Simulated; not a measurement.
RuSi (Pm-3m, No. 221, 2 atoms in the cell; start mp-381; a measured phase of this formula has another space group) was calculated with LDA (PAW).

Run with plane-wave cutoff 520 eV, 18×18×18 k mesh, Fermi–Dirac smearing 0.05 eV, no spin polarisation, scalar-relativistic PAW data made under PBE.

Cell (relaxed at this level):

RuSi has the cubic space group Pm-3m (No. 221), the CsCl type structure, Pearson symbol cP2. Conventional cell: a = b = c = 2.8939 Å, α = β = γ = 90.00°. Si on 1b has 8 Ru at 2.506 Å and 6 Si at 2.894 Å. Ru on 1a has 8 Si at 2.506 Å and 6 Ru at 2.894 Å. (Neighbours: up to the widest gap in distance over summed covalent radii, below 1.35, at either atom; cation-cation and far metal-metal contacts left out.)

Give the computed bulk modulus B0.


bulk modulus B0: 289 GPa

The run finds no gap.

Note: the bulk modulus is −V dP/dV from two relaxed cells at ±2 % in volume; the relaxation could not lower the start's symmetry, so the cell can be a saddle point above a distorted one.

Static lattice: no zero-point or thermal effects.

It cost around 40 core-seconds (rough) of CPU time.

A start named mp-… is a Materials Project structure, which need not be a measured phase.
